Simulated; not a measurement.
## Response to strain in Ir

Base system: Ir in the fcc (Cu type) structure (space group Fm-3m, No. 225; relaxed with 0.1 eV smearing).

```
CELL_PARAMETERS angstrom
      0.00000     1.93563     1.93563
      1.93563     0.00000     1.93563
      1.93563     1.93563     0.00000
ATOMIC_POSITIONS crystal
  Ir 0.00000 0.00000 0.00000
```

Cartesian axes are those of the cell as printed.

Strains are applied to the cell and any free atomic positions relax; under biaxial strain the out-of-plane vector relaxes too.

Calculations: PBE, no spin-orbit coupling, earlier PAW set.

Candidates:
(a) biaxial strain +4.79 %, plane normal [001], relaxed out of plane
(b) isotropic strain +3.48 %
(c) isotropic strain −1.01 %
(d) biaxial strain +0.65 %, plane normal [111], relaxed out of plane
(e) uniaxial strain ε_xx = −1.88 %

Notes on the quantities. energy relative to the base: free energy F.

**Question.** Order them by energy relative to the base, lowest first.

**Answer.** (d) biaxial strain +0.65 %, plane normal [111], relaxed out of plane (+2.9 meV/atom), (e) uniaxial strain ε_xx = −1.88 % (+9.7 meV/atom), (c) isotropic strain −1.01 % (+15 meV/atom), (a) biaxial strain +4.79 %, plane normal [001], relaxed out of plane (+111 meV/atom), (b) isotropic strain +3.48 % (+148 meV/atom)

Whether these cells are dynamically stable was not tested. All final runs are without spin polarisation.
